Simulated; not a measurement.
## BAs: band gap against strain

BAs (zinc blende, F-43m, 13.685 Å³/atom at rest) under an equal strain ε in the (001) plane with the normal axis free, as in a coherent film. r2SCAN in a plane-wave DFT program (PAW, default set), 500 eV, 12×12×12 Γ-centred mesh, Fermi-Dirac smearing 0.05 eV; ions are relaxed within the symmetry of each cell. Gaps are the smallest over the k-mesh and a band path, without spin-orbit coupling; in all rows the valence edge lies at Γ and the conduction edge at about 1.1 Å⁻¹ from Γ.

Here s stands for strain and Eg for gap.

| strain (%) | gap (eV) |
|---|---|
| -3.00 | ? |
| -1.50 | 1.17 |
| -1.00 | 1.25 |
| -0.50 | 1.31 |
| 0.00 | 1.38 |

**Question.** Fit Eg against s with a straight line, and predict the withheld value at s = -3.00.

**Answer.** Means: s -0.75000, Eg 1.277. About the means, the sum of products is 0.17250 and the sum of squares of s is 1.2500; the slope is their ratio. Least squares gives Eg = 1.381 + 0.1380·s. Residuals (row less fit): -0.004, 0.007, -0.002, -0.001; standard error 0.006 (degrees of freedom: 2). Over these rows the gap moves by 14 ± 0.5 eV per unit strain. At the withheld row, Eg = 1.381 + 0.1380 × (-3.0) = 0.967 eV. The calculation gives 0.96 eV, 0.007 eV below the prediction (1.7 % of the range of Eg in the table). The row lies outside the fitted rows, so this is an extrapolation. The fitted rows scatter only by rounding.

Spin-orbit coupling is left out, which can shift this property for BAs. Rows are the converged runs of the series near zero and its far end; series whose fitted rows scatter by over a few per cent of the range, as at a crossing or softening among them, aren't shown in this form. Most that stay on the fit to the last digits aren't either.
